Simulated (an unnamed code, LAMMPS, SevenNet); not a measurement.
# How well does each level of theory give the lattice parameter a of CsCl-type CoAl?

Reference value: 2.861 Å (measured, room temperature, no zero-point or thermal correction; as tabulated in Yamada et al. (2019), arXiv:1910.09660).

**Question.** What do EAM CoAl.eam.alloy, SevenNet-0, LDA, BLYP, PBE, PBEsol-D3(BJ), r²SCAN-D4, r²SCAN0, Hartree–Fock give, and how far is each from the reference?

**Answer.** 
```json
[
 {"level (code)": "EAM CoAl.eam.alloy (LAMMPS)", "value (Å)": "2.866", "difference (%)": "+0.17"},
 {"level (code)": "SevenNet-0", "value (Å)": "2.855", "difference (%)": "-0.21"},
 {"level (code)": "LDA (unnamed code)", "value (Å)": "2.794", "difference (%)": "-2.34"},
 {"level (code)": "BLYP (unnamed code)", "value (Å)": "2.878", "difference (%)": "+0.59"},
 {"level (code)": "PBE (unnamed code)", "value (Å)": "2.852", "difference (%)": "-0.31"},
 {"level (code)": "PBEsol-D3(BJ) (unnamed code)", "value (Å)": "2.794", "difference (%)": "-2.34"},
 {"level (code)": "r²SCAN-D4 (unnamed code)", "value (Å)": "2.815", "difference (%)": "-1.61"},
 {"level (code)": "r²SCAN0 (unnamed code)", "value (Å)": "2.794", "difference (%)": "-2.34"},
 {"level (code)": "Hartree–Fock (unnamed code)", "value (Å)": "2.845", "difference (%)": "-0.56"}
]
```

The reference is not for a static lattice or low temperature, so close values are not ranked against it. Off by more than 1.25 %, or 1.75 % on the side where a correction would as a rule narrow the miss (bounds picked here): r²SCAN0 (-2.34 %), PBEsol-D3(BJ) (-2.34 %), LDA (-2.34 %).

The reference isn't brought to a static lattice, while the calculations are for one, so the differences are not the levels' errors alone. A static lattice is as a rule a little smaller than the measured one. The crystal itself was run without spin with LDA, BLYP, PBE, PBEsol-D3(BJ), r²SCAN-D4, r²SCAN0, Hartree–Fock; a magnetic state was not tried in these runs. r²SCAN0: the run has no spin polarisation, so it can have missed a magnetic state. Cutoffs and k meshes differ between the levels. The unnamed code's density-functional and Hartree–Fock values are scalar-relativistic unless marked +SOC, with PAW data made under PBE.

Empirical potentials (EAM CoAl.eam.alloy) are fitted to chosen data: where that held the value shown, agreement is built in, and what lay outside the fit can be far off. Machine-learned potentials (SevenNet-0) are trained on DFT data: a solid inside that data is no test of them.

Differences are worked out from the printed values.

The unnamed code is a quantum-chemistry and plane-wave program.
